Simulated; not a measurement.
Base system: Te (space group P3_121, No. 152; a = 4.5211 Å, c = 5.9549 Å; made of chains). Axes: x lies along a and z along c of the hexagonal cell.

(Cell as relaxed with PBE.)

Levels (PAW, earlier PAW set): PBE (420 eV, scalar-relativistic without spin-orbit coupling); r2SCAN (500 eV, no spin-orbit coupling).

Each level relaxes its own structure.

```json
[
 {"base": "volume per atom", "PBE": "35.14 Å³", "r2SCAN": "36.44 Å³"},
 {"base": "lattice parameter a", "PBE": "4.521 Å", "r2SCAN": "4.624 Å"},
 {"base": "band gap", "PBE": "0.23 eV", "r2SCAN": "0.54 eV"}
]
```

The change: uniaxial strain ε_xx = −0.35 %, all other strain components held at zero, atoms relaxed at fixed cell.

| quantity | PBE | r2SCAN |
|---|---|---|
| energy relative to the base (free energy F) | 0.0 meV/atom | … |
| pressure (mean of the normal stresses, compression positive) | 0.07 GPa | … |
| shortest interatomic distance | 2.890 Å | … |

Task: Given the PBE results, estimate those of r2SCAN.

Result: 
- energy relative to the base (free energy F), r2SCAN: 0.0 meV/atom
- pressure (mean of the normal stresses, compression positive), r2SCAN: 0.05 GPa
- shortest interatomic distance, r2SCAN: 2.827 Å

PBE's shortest interatomic distance lies 0.063 Å above r2SCAN's (2.2 %); the two agree on the energy relative to the base. Neither level is exact; r2SCAN is the comparison here, not a measurement.

Spin-orbit coupling, missing from the scalar runs, can matter with Te. Stability against distortions was not tested. No dispersion term is included, though the crystal is made of layers, chains or molecules, so its spacings can come out too wide. A zero or small gap of Te can be the functional's error rather than a property of the material.
